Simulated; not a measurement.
CdS in the zinc blende type, held in plane at the (001) lattices named and relaxed along the normal at PBE; tensile side. Left out are strains over 5 %, unequal in-plane strains and gaps under 0.1 eV.

Levels used, each named beside its values: PBE (plane waves to 420 eV, PAW); HSE06 with spin-orbit coupling (plane waves to 420 eV, PAW). Geometries and values that name no level are of the first. Values not marked SOC have no spin–orbit coupling. HSE06 ran on meshes of its own (4×4×3); its edges and gaps are taken over the mesh and over extra points off it, mostly where PBE has its edges.

```json
[
 {"in-plane lattice of": "InP", "in-plane strain (%)": "0.5900", "HSE06+SOC gap (eV)": "2.00"},
 {"in-plane lattice of": "CdS +1 %", "in-plane strain (%)": "1.000", "HSE06+SOC gap (eV)": "1.97"},
 {"in-plane lattice of": "HgS", "in-plane strain (%)": "1.130", "HSE06+SOC gap (eV)": "1.97"},
 {"in-plane lattice of": "CdSe -3 %", "in-plane strain (%)": "1.440", "HSE06+SOC gap (eV)": "withheld"},
 {"in-plane lattice of": "CdSe -2 %", "in-plane strain (%)": "2.480", "HSE06+SOC gap (eV)": "1.90"},
 {"in-plane lattice of": "CdSe", "in-plane strain (%)": "4.570", "HSE06+SOC gap (eV)": "1.79"}
]
```

### Question
Fit y = a + b x to the rows shown by least squares, with x the second column and y the third, and predict the withheld row.

### Answer
The fit gives a = 2.027 and b = -0.0519, with a root-mean-square miss of 0.003 on the rows shown. At x = 1.440 it predicts 1.95; the run gives 1.95, a miss of 0.00.
